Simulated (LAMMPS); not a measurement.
One boundary with several potentials: a symmetric tilt boundary about [001] in CdTe (zinc blende), boundary plane (210) of one grain on (2-10) of the other, Σ5.

Models:
- CdTe.sw: classical force field (static), pair style sw, file CdTe.sw (LAMMPS); Wang, Stroud and Markworth, Phys Rev B, 40, 3129 (1989).
- CdTeZnSeHgS0.sw: classical force field (static), pair style sw, file CdTeZnSeHgS0.sw (LAMMPS); Zhou, Ward, Martin, van Swol, Cruz-Campa, and D. Zubia, Phys. Rev. B, 88, 085309 (2013).
- bond-order CdTeSe.bop.table: classical force field (static), pair style bop, file CdTeSe.bop.table (LAMMPS); Zhou, Foster, van Swol, Martin, and Wong, J. Phys. Chem., 118, 20661 (2014)
- bond-order CdZnTe_v2.bop.table: classical force field (static), pair style bop, file CdZnTe_v2.bop.table (LAMMPS); Ward, Zhou, Wong, and Doty, J. Mol. Model., 19, 5469 (2013)

| potential | energy | excess volume | lattice constant |
|---|---|---|---|
| bond-order CdTeSe.bop.table | 0.565 J/m² | 0.23 Å | 6.485 Å |
| bond-order CdZnTe_v2.bop.table | 0.564 J/m² | 0.25 Å | 6.485 Å |
| CdTe.sw | 0.371 J/m² | 0.23 Å | 6.506 Å |
| CdTeZnSeHgS0.sw | 0.521 J/m² | 0.26 Å | 6.478 Å |

Each row is the lowest boundary found from a limited set of starting structures. The two bond-order files give the same lattice and elastic constants for CdTe, so their different excess volumes (0.23 and 0.25 Å) probably come from that search, not from the potentials. Differences this small in that column don't rank the potentials.

Caution: in zinc blende a boundary also has a polarity, which the axes of the two grains fix.
